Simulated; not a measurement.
Start of a relaxation of PtS2 on PtS2 on PtS2 (PtS2 octahedral (1T); facing atoms over hollows or bridges):

```xyz
9
Lattice="3.5413 0.0000 0.0000 -1.7707 3.0669 0.0000 0.0000 0.0000 31.5800" Properties=species:S:1:pos:R:3 pbc="T T T"
S      1.7707     1.0223     9.0000
Pt     0.0000     0.0000    10.2300
S      0.0000     2.0446    11.4600
S      1.7707     1.0223    14.5600
Pt     0.0000     2.0446    15.7900
S      0.0000     0.0000    17.0200
S      1.7707     1.0223    20.1200
Pt     0.0000     0.0000    21.3500
S      0.0000     2.0446    22.5800
```

Calculation: PBE+D3(BJ) (plane waves to 420 eV, PAW). Spin–orbit coupling is left out. Its k-point mesh 9×9×1, Fermi–Dirac width 0.01 eV. A dipole correction is on.

Held fixed: the whole cell; free forces relaxed under 0.012 eV/Å.

Q: What does it relax into, and how much energy is released?

A: The energy falls by 0.076 eV, and the end has space group P3m1, which the start had and the run cannot lower; the largest move of an atom within the cell is 0.437 Å (S7).

```xyz
9
Lattice="3.5413 0.0000 0.0000 -1.7707 3.0669 0.0000 0.0000 0.0000 31.5800" Properties=species:S:1:pos:R:3 pbc="T T T"
S      1.7707     1.0223     9.4194
Pt     0.0000     0.0000    10.6659
S      0.0000     2.0446    11.8945
S      1.7707     1.0223    14.5529
Pt     0.0000     2.0446    15.7918
S      0.0000     0.0000    17.0227
S      1.7707     1.0223    19.6829
Pt     0.0000     0.0000    20.9175
S      0.0000     2.0446    22.1624
```
